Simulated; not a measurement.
Pressure series in SnO

The reference is SnO (space group P4/nmm, No. 129; a = 3.8371 Å, c = 4.7588 Å; layered, stacked along the Cartesian z axis).

Cell and atoms are relaxed at each pressure.

Calculations: PBE-D3(BJ), PAW, 420 eV (spin-orbit coupling left out).

Computed cases, in order: pressure −1 GPa; 0 GPa (base); pressure 0.3 GPa; pressure 0.7 GPa; pressure 1.5 GPa; pressure 3 GPa; pressure 5 GPa; pressure 7.5 GPa; pressure 10 GPa.

Task: Between which two neighbouring cases does the band gap open or close?

Result: Between pressure −1 GPa (0.21 eV) and 0 GPa (base) (zero). The whole series: pressure −1 GPa: 0.21 eV; 0 GPa (base): zero; pressure 0.3 GPa: zero; pressure 0.7 GPa: zero; pressure 1.5 GPa: zero; pressure 3 GPa: zero; pressure 5 GPa: zero; pressure 7.5 GPa: zero; pressure 10 GPa: zero.

Load acts through the strain it causes; cell and atoms are relaxed under it. Whether these cells are dynamically stable was not tested. No other phases were tried under pressure. All final runs are without spin polarisation. At 0 GPa the bands overlap by only about 0.01 eV, so the gap closes very near this pressure and small changes of method or cell could move the crossing past it. Real SnO is a semiconductor at ambient pressure: the zero gap there is an error of this level of theory, not a property of the material.
